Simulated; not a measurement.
A periodic model of liquid or glassy (it is in mid-quench) Ti$_{20}$O$_{45}$Nb$_{2}$: The frame is taken from the quench, at a set temperature of 1885 K (mean kinetic temperature of the ramp that ends there 2234 K), run with the CHGNet potential and a short-range wall. O atoms were pushed apart under 1.9 Å during the dynamics, to hinder bonds among them. The volume is set by the preparation, not predicted. It is a model cell: composition and starting density were chosen by hand, and all elements were melted together. The stretch lasted under a few ps.

```yaml
crystal:
  lattice:
    - [9.40068, 0.00000, 0.00000]
    - [0.00000, 9.40068, 0.00000]
    - [0.00000, 0.00000, 9.40068]
  atoms:
    - { symbol: Ti, position: [0.93845, 0.51911, 0.00565] }
    - { symbol: Ti, position: [0.67270, 0.61473, 0.85609] }
    - { symbol: Ti, position: [0.97128, 0.21046, 0.85450] }
    - { symbol: Ti, position: [0.09237, 0.85806, 0.93589] }
    - { symbol: Ti, position: [0.72181, 0.94895, 0.99110] }
    - { symbol: Ti, position: [0.35461, 0.05383, 0.98653] }
    - { symbol: Ti, position: [0.95439, 0.00419, 0.22540] }
    - { symbol: Ti, position: [0.40237, 0.94029, 0.28359] }
    - { symbol: Ti, position: [0.31760, 0.73576, 0.80014] }
    - { symbol: Ti, position: [0.02001, 0.57791, 0.69218] }
    - { symbol: Ti, position: [0.05637, 0.42012, 0.30064] }
    - { symbol: Ti, position: [0.17303, 0.78698, 0.42802] }
    - { symbol: Ti, position: [0.87019, 0.24104, 0.50050] }
    - { symbol: Ti, position: [0.63087, 0.97448, 0.58431] }
    - { symbol: Ti, position: [0.42265, 0.25741, 0.48509] }
    - { symbol: Ti, position: [0.26057, 0.62375, 0.16385] }
    - { symbol: Ti, position: [0.17556, 0.01368, 0.66620] }
    - { symbol: Ti, position: [0.47819, 0.66573, 0.50160] }
    - { symbol: Ti, position: [0.81395, 0.77338, 0.41738] }
    - { symbol: Ti, position: [0.73688, 0.49344, 0.25274] }
    - { symbol: O, position: [0.95886, 0.67046, 0.51094] }
    - { symbol: O, position: [0.12743, 0.48614, 0.11890] }
    - { symbol: O, position: [0.45758, 0.47120, 0.50499] }
    - { symbol: O, position: [0.97765, 0.71206, 0.01604] }
    - { symbol: O, position: [0.04333, 0.98880, 0.07941] }
    - { symbol: O, position: [0.27453, 0.23626, 0.07562] }
    - { symbol: O, position: [0.60378, 0.99293, 0.81872] }
    - { symbol: O, position: [0.31394, 0.11155, 0.55111] }
    - { symbol: O, position: [0.97108, 0.21281, 0.32479] }
    - { symbol: O, position: [0.46180, 0.93618, 0.10867] }
    - { symbol: O, position: [0.81525, 0.24810, 0.72168] }
    - { symbol: O, position: [0.20366, 0.58277, 0.76081] }
    - { symbol: O, position: [0.60694, 0.42934, 0.84965] }
    - { symbol: O, position: [0.10830, 0.64090, 0.31197] }
    - { symbol: O, position: [0.83203, 0.55652, 0.77168] }
    - { symbol: O, position: [0.07270, 0.44512, 0.55453] }
    - { symbol: O, position: [0.90236, 0.41962, 0.18071] }
    - { symbol: O, position: [0.42566, 0.53514, 0.13167] }
    - { symbol: O, position: [0.41499, 0.14762, 0.31913] }
    - { symbol: O, position: [0.76751, 0.99173, 0.17943] }
    - { symbol: O, position: [0.59391, 0.36593, 0.26334] }
    - { symbol: O, position: [0.82315, 0.41885, 0.42635] }
    - { symbol: O, position: [0.35268, 0.75269, 0.32813] }
    - { symbol: O, position: [0.48084, 0.64185, 0.78745] }
    - { symbol: O, position: [0.27218, 0.37911, 0.34100] }
    - { symbol: O, position: [0.74138, 0.53708, 0.03630] }
    - { symbol: O, position: [0.57213, 0.85294, 0.41135] }
    - { symbol: O, position: [0.81511, 0.16616, 0.96229] }
    - { symbol: O, position: [0.97357, 0.86251, 0.34563] }
    - { symbol: O, position: [0.25691, 0.75664, 0.02863] }
    - { symbol: O, position: [0.00817, 0.40543, 0.87400] }
    - { symbol: O, position: [0.02212, 0.14679, 0.60467] }
    - { symbol: O, position: [0.32137, 0.93695, 0.83933] }
    - { symbol: O, position: [0.16823, 0.12063, 0.84359] }
    - { symbol: O, position: [0.09922, 0.82036, 0.74665] }
    - { symbol: O, position: [0.64540, 0.66017, 0.56623] }
    - { symbol: O, position: [0.35521, 0.78992, 0.60611] }
    - { symbol: O, position: [0.58179, 0.20748, 0.61712] }
    - { symbol: O, position: [0.77519, 0.88906, 0.62009] }
    - { symbol: O, position: [0.74351, 0.09718, 0.46032] }
    - { symbol: O, position: [0.65140, 0.76012, 0.00388] }
    - { symbol: O, position: [0.50887, 0.17424, 0.99581] }
    - { symbol: O, position: [0.69440, 0.66848, 0.30194] }
    - { symbol: O, position: [0.88249, 0.94992, 0.90943] }
    - { symbol: O, position: [0.18635, 0.93910, 0.30409] }
    - { symbol: Nb, position: [0.37343, 0.34630, 0.18057] }
    - { symbol: Nb, position: [0.65668, 0.24929, 0.82265] }
```

Method: PBE, scalar-relativistic without spin-orbit coupling (plane waves to 420 eV, PAW). Sampling: the zone centre alone; Fermi-Dirac width 0.1 eV; no spin polarisation.

Q: What static pressure (without the ions' kinetic part) does the frame have on this sampling and cutoff?

A: 3.84 GPa

Q: Predict the force on each atom.

A: 
| atom | Fx | Fy | Fz |
|---|---|---|---|
| Ti1 | -1.47 | 2.29 | 1.51 |
| Ti2 | -1.67 | 2.52 | 1.66 |
| Ti3 | -0.56 | -0.70 | -1.26 |
| Ti4 | -4.23 | -0.72 | 2.36 |
| Ti5 | -2.97 | -1.71 | -1.36 |
| Ti6 | 2.63 | 3.56 | 0.03 |
| Ti7 | -3.52 | 5.08 | 4.79 |
| Ti8 | 1.68 | 1.41 | 1.83 |
| Ti9 | 2.54 | -3.11 | -0.97 |
| Ti10 | 0.39 | -2.22 | -3.88 |
| Ti11 | -0.81 | -0.80 | 3.34 |
| Ti12 | -1.89 | -0.93 | -2.06 |
| Ti13 | -0.79 | -0.94 | -1.45 |
| Ti14 | -1.75 | 2.20 | 0.02 |
| Ti15 | 1.88 | 1.82 | 0.83 |
| Ti16 | -0.35 | 2.39 | 0.69 |
| Ti17 | -0.23 | 4.35 | 0.82 |
| Ti18 | 1.52 | -1.43 | -0.04 |
| Ti19 | -1.87 | -0.78 | 3.32 |
| Ti20 | -3.05 | -2.83 | 0.27 |
| O21 | -0.56 | 1.76 | 1.28 |
| O22 | 1.46 | -1.00 | -0.55 |
| O23 | -1.14 | -1.36 | 0.03 |
| O24 | 1.14 | -0.10 | -1.07 |
| O25 | 4.89 | 0.40 | -4.09 |
| O26 | -3.46 | -3.18 | -2.64 |
| O27 | 0.54 | 1.43 | -1.17 |
| O28 | -1.52 | -1.15 | 2.19 |
| O29 | 1.59 | -0.22 | -0.14 |
| O30 | -1.14 | 0.05 | 0.13 |
| O31 | 4.01 | 0.84 | -1.91 |
| O32 | -0.21 | 0.26 | 0.85 |
| O33 | -1.02 | -1.56 | 0.08 |
| O34 | 1.40 | -0.71 | 0.22 |
| O35 | 1.85 | 1.35 | -0.06 |
| O36 | -0.72 | 0.13 | 0.56 |
| O37 | 1.52 | -0.44 | -1.06 |
| O38 | -0.67 | 0.26 | -0.86 |
| O39 | 0.70 | -0.02 | -0.71 |
| O40 | 1.10 | -0.29 | 0.77 |
| O41 | -1.50 | -0.31 | -0.74 |
| O42 | 0.38 | 0.05 | -0.13 |
| O43 | -0.77 | -2.75 | 0.20 |
| O44 | -0.56 | 1.04 | 0.82 |
| O45 | -2.21 | 0.10 | 0.67 |
| O46 | 1.20 | -1.11 | 0.52 |
| O47 | -1.14 | 3.06 | 0.63 |
| O48 | -0.12 | 3.32 | -0.10 |
| O49 | -1.19 | -1.78 | 1.91 |
| O50 | -0.73 | 0.43 | -1.68 |
| O51 | 1.20 | -2.92 | -1.41 |
| O52 | 2.23 | -2.65 | 1.78 |
| O53 | -0.34 | -0.68 | -0.88 |
| O54 | -1.78 | -0.06 | -0.44 |
| O55 | -0.13 | 1.22 | -1.72 |
| O56 | 1.49 | 0.33 | 0.80 |
| O57 | -2.60 | 1.29 | -1.27 |
| O58 | -2.31 | 0.40 | 0.72 |
| O59 | 3.11 | -2.07 | -0.32 |
| O60 | 0.98 | 0.77 | 0.12 |
| O61 | 0.76 | 1.10 | -2.10 |
| O62 | -0.21 | 0.52 | -1.13 |
| O63 | 1.34 | 0.91 | -0.14 |
| O64 | 2.65 | -2.18 | -2.61 |
| O65 | 2.84 | 0.84 | 1.11 |
| Nb66 | 7.00 | -0.73 | 1.95 |
| Nb67 | -4.77 | -4.05 | 1.11 |
(forces in eV/Å)
